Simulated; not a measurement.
Start from BeS in the zinc blende structure (space group F-43m, No. 216; a = 4.8761 Å). Axes: x, y, z lie along the cube axes.

The values are results of PBE (plane waves to 420 eV, PAW, scalar-relativistic without spin-orbit coupling), not measurements.

Strains are applied to the cell and any free atomic positions relax; under biaxial strain the out-of-plane vector relaxes too.

One change was made to it. Results:

```tsv
quantity	base	after
energy relative to the base (free energy F)	0 meV/atom	+1.4 meV/atom
valence-band top at Γ (three highest levels, from the VBM)	0.00, 0.00, 0.00 eV	0.00, 0.00, -0.09 eV
band gap	3.15 eV	3.08 eV
```

**Question.** Which of these changes matches the shifts?
(A) biaxial strain −2.50 %, plane normal [111], relaxed out of plane
(B) biaxial strain +1.67 %, plane normal [111], relaxed out of plane
(C) biaxial strain −1.67 %, plane normal [111], relaxed out of plane
(D) biaxial strain −0.83 %, plane normal [111], relaxed out of plane

**Answer.** D, biaxial strain −0.83 %, plane normal [111], relaxed out of plane. For comparison, the energy relative to the base in the other runs: biaxial strain +1.67 %, plane normal [111], relaxed out of plane gives +5.5 meV/atom; biaxial strain −1.67 %, plane normal [111], relaxed out of plane gives +5.9 meV/atom; biaxial strain −2.50 %, plane normal [111], relaxed out of plane gives +14 meV/atom.

Semilocal Kohn–Sham gaps tend to fall short of experiment. Whether these cells are dynamically stable was not tested.

The program is a first-principles code.
